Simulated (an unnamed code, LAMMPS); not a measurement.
**Random Si-Ge alloy, 4x4x4 cubic cells, lattice parameter by Vegard's rule**

Cell 22.77 × 22.77 × 22.77 Å, Si121Ge391, 512 atoms. Prepared with LAMMPS with Tersoff's 1989 multicomponent potential (SiCGe.tersoff): minimisation of the atoms' positions in this fixed cell, which is stretched for that potential (pressure -3.5 GPa).

That structure was relaxed on for 2 steps in the same cell, short of full convergence (force components of about 0.02 eV/Å remain), with the unnamed code with PBE, support functions at accuracy medium on the grid of 370 eV. Basis: localised support functions (accuracy medium) on a full density matrix. k-points: zone centre alone; occupations: Fermi-Dirac, 0.020 eV; spin polarisation not allowed. Scalar-relativistic, no spin-orbit coupling.

Q: What does DFT change in the classical structure?

A: The energy falls by 0.5 meV an atom over 2 steps; atoms move by 0.015 Å root mean square, 0.03 Å at most.
| quantity | classical minimum | after DFT steps |
|---|---|---|
| 4-fold atoms (%) | 100.0 | 100.0 |
| spread of bond angles (°) | 0.8 | 1.1 |
